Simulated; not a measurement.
Starting geometry of a relaxation of a model of amorphous Ti$_{20}$O$_{38}$, as a relaxation without the moments of this run left it. It is a model cell: composition and starting density were chosen by hand, and all elements were melted together. Formal charges leave 4 electrons over.

```
CELL_PARAMETERS angstrom
      9.23260    -0.02580    -0.05040
     -0.02580     9.08136    -0.00676
     -0.05040    -0.00676     9.34190
ATOMIC_POSITIONS crystal
  Ti 0.28287 0.20877 0.41429
  Ti 0.46143 0.88344 0.80743
  Ti 0.43538 0.54221 0.29117
  Ti 0.15200 0.83555 0.94120
  Ti 0.96805 0.84679 0.60366
  Ti 0.17286 0.43008 0.02195
  Ti 0.52752 0.86151 0.11328
  Ti 0.06703 0.00533 0.29504
  Ti 0.45481 0.21041 0.95185
  Ti 0.54691 0.50154 0.77106
  Ti 0.61430 0.92059 0.48637
  Ti 0.77814 0.73009 0.89410
  Ti 0.64844 0.35430 0.44650
  Ti 0.92790 0.16108 0.99755
  Ti 0.29215 0.69941 0.59078
  Ti 0.82646 0.35529 0.72292
  Ti 0.67827 0.11354 0.25098
  Ti 0.93654 0.36537 0.32154
  Ti 0.99412 0.71649 0.18545
  Ti 0.14188 0.16963 0.74184
  O  0.08438 0.22313 0.35217
  O  0.02942 0.32787 0.75824
  O  0.65259 0.88828 0.96448
  O  0.45567 0.85625 0.58901
  O  0.07227 0.05112 0.91009
  O  0.97993 0.84606 0.37399
  O  0.58205 0.70500 0.80103
  O  0.09520 0.69296 0.58726
  O  0.79110 0.20965 0.86604
  O  0.62927 0.89530 0.28950
  O  0.63718 0.12261 0.45746
  O  0.26984 0.02237 0.35099
  O  0.74935 0.31282 0.25558
  O  0.36728 0.54392 0.68902
  O  0.12465 0.63718 0.00974
  O  0.00709 0.33048 0.08254
  O  0.00011 0.54668 0.29673
  O  0.48690 0.08535 0.80572
  O  0.27879 0.20931 0.60683
  O  0.35838 0.88055 0.99329
  O  0.60469 0.54401 0.40411
  O  0.52699 0.39575 0.93457
  O  0.10927 0.89038 0.13731
  O  0.04202 0.03080 0.62247
  O  0.94323 0.80402 0.81403
  O  0.61910 0.35447 0.65406
  O  0.85572 0.35913 0.51530
  O  0.29179 0.43436 0.16442
  O  0.49709 0.66731 0.14758
  O  0.44158 0.32680 0.36771
  O  0.52260 0.11187 0.11948
  O  0.26369 0.26637 0.91579
  O  0.26209 0.83238 0.76517
  O  0.76772 0.84861 0.58080
  O  0.78280 0.52895 0.80860
  O  0.87524 0.06877 0.17075
  O  0.31905 0.65255 0.39810
  O  0.82957 0.69334 0.08136
```

Computed with PBE, scalar-relativistic without spin-orbit coupling (plane waves to 420 eV, PAW). Sampling: the zone centre alone; Fermi-Dirac width 0.01 eV; collinear spin, started from moments on atoms (at the end a net moment of 0.0 μB, with unpaired spins of both signs, a broken-symmetry state; no other order was tried). One k-point is coarse where levels lie close to the Fermi energy, as here: forces can move by some tenths of an eV/Å on a denser mesh. The cell may change its volume and shape.

Neighbours within Ti-Ti 3.12 Å, Ti-O 2.50 Å, O-O 1.58 Å count as bonded. Two cations that share two anions don't count as bonded, nor two that share one unless they lie closer than Ti-Ti 3.04 Å.

Question: What does the relaxation do?

Answer: The energy falls by 0 meV/atom in 9 steps, and the largest force component goes from 0.16 to 0.015 eV/Å. Self-consistency was reached. The volume changes by +0.2 %, to 784.8 Å³ (the energy change holds a step of up to some meV/atom where a fresh plane-wave basis is taken at the new cell). Stress components of up to 0.0 GPa stay. Mean coordination at one set of cut-offs (metal atoms count anions alone where O, N, F or Cl are present): Ti 4.90 to 4.90, O 2.58 to 2.58.

Question: Which 6 atoms move most, and how (Å, apart from the cell's own change and a common shift)?

Answer: 
| atom | dx | dy | dz |
|---|---|---|---|
| O22 | 0.02 | 0.03 | -0.09 |
| O43 | -0.05 | 0.02 | -0.03 |
| O39 | 0.03 | -0.05 | 0.01 |
| O29 | 0.05 | 0.02 | 0.00 |
| Ti14 | 0.01 | -0.03 | 0.02 |
| O37 | 0.03 | -0.03 | 0.00 |
